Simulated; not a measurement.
Starting structure for the (100) surface of diamond, 2 pairs of surface atoms bonded, H on all but both atoms of one pair (paired C at depth 0.0 Å) (bottom of the slab: built like the top, H on every dangling bond, free).

```
CELL_PARAMETERS angstrom
      5.05093     0.00000     0.00000
      0.00000     5.05093     0.00000
      0.00000     0.00000    28.00000
ATOMIC_POSITIONS crystal
  C  0.00000 0.09351 0.32461
  C  0.00000 0.40649 0.32461
  C  0.50000 0.09351 0.32461
  C  0.50000 0.40649 0.32461
  C  0.25000 0.50000 0.35650
  C  0.25000 0.00000 0.35650
  C  0.75000 0.50000 0.35650
  C  0.75000 0.00000 0.35650
  C  0.25000 0.25000 0.38839
  C  0.25000 0.75000 0.38839
  C  0.75000 0.25000 0.38839
  C  0.75000 0.75000 0.38839
  C  0.50000 0.75000 0.42028
  C  0.50000 0.25000 0.42028
  C  0.00000 0.75000 0.42028
  C  0.00000 0.25000 0.42028
  C  0.50000 0.50000 0.45216
  C  0.50000 0.00000 0.45216
  C  0.00000 0.50000 0.45216
  C  0.00000 0.00000 0.45216
  C  0.75000 0.00000 0.48405
  C  0.75000 0.50000 0.48405
  C  0.25000 0.00000 0.48405
  C  0.25000 0.50000 0.48405
  C  0.75000 0.75000 0.51594
  C  0.75000 0.25000 0.51594
  C  0.25000 0.75000 0.51594
  C  0.25000 0.25000 0.51594
  C  0.00000 0.25000 0.54783
  C  0.00000 0.75000 0.54783
  C  0.50000 0.25000 0.54783
  C  0.50000 0.75000 0.54783
  C  0.00000 0.00000 0.57972
  C  0.00000 0.50000 0.57972
  C  0.50000 0.00000 0.57972
  C  0.50000 0.50000 0.57972
  C  0.25000 0.50000 0.61161
  C  0.25000 0.00000 0.61161
  C  0.75000 0.50000 0.61161
  C  0.75000 0.00000 0.61161
  C  0.25000 0.25000 0.64350
  C  0.25000 0.75000 0.64350
  C  0.75000 0.25000 0.64350
  C  0.75000 0.75000 0.64350
  C  0.50000 0.65649 0.68610
  C  0.50000 0.34351 0.66468
  C  0.00000 0.65649 0.67539
  C  0.00000 0.34351 0.67539
  H  0.00000 0.03172 0.28582
  H  0.00000 0.46828 0.28582
  H  0.50000 0.03172 0.28582
  H  0.50000 0.46828 0.28582
  H  0.00000 0.71828 0.71418
  H  0.00000 0.28172 0.71418
```

These are PBE (plane waves to 420 eV, PAW) values and carry that method's errors.

Slab: 54 atoms, 12.0 Å thick at the start with caps and adatoms (thin: gaps and levels are the slab's own); k 5x5x1, smearing 0.025 eV, dipole-corrected; 8 atoms held, the rest relaxed; held to the start's symmetry, so lower structures may exist; no spin, no spin-orbit, no U. Held atoms (counted from 1): 21, 22, 23, 24, 25, 26, 27, 28.

Q: Which atoms move most when this structure relaxes, how far, and what energy is gained?

A: the energy falls by 5.95 eV. It is one candidate, not shown to be the stable structure of the face. Moves over a fifth of the largest (Å, atoms counted from 1):

| atom | Δx | Δy | Δz |
|---|---|---|---|
| C45 | 0.00 | -0.10 | -0.50 |
| H49 | 0.00 | -0.14 | 0.14 |
| H50 | 0.00 | 0.14 | 0.14 |
| H51 | 0.00 | -0.14 | 0.14 |
| H52 | 0.00 | 0.14 | 0.14 |
| H53 | 0.00 | 0.13 | -0.12 |
| H54 | 0.00 | -0.13 | -0.12 |
| C46 | 0.00 | 0.10 | 0.10 |
| C37 | -0.02 | 0.00 | -0.11 |
| C38 | 0.00 | 0.00 | 0.11 |
| C39 | 0.02 | 0.00 | -0.11 |
| C40 | 0.00 | 0.00 | 0.11 |

Path of the relaxation:

```csv
step,E − E_final (eV),largest force component (eV/Å)
1,5.946,6.238
2,1.619,4.938
3,0.210,1.696
4,0.023,0.589
5,0.002,0.100
6,0.000,0.055
7,0.000,0.010
```
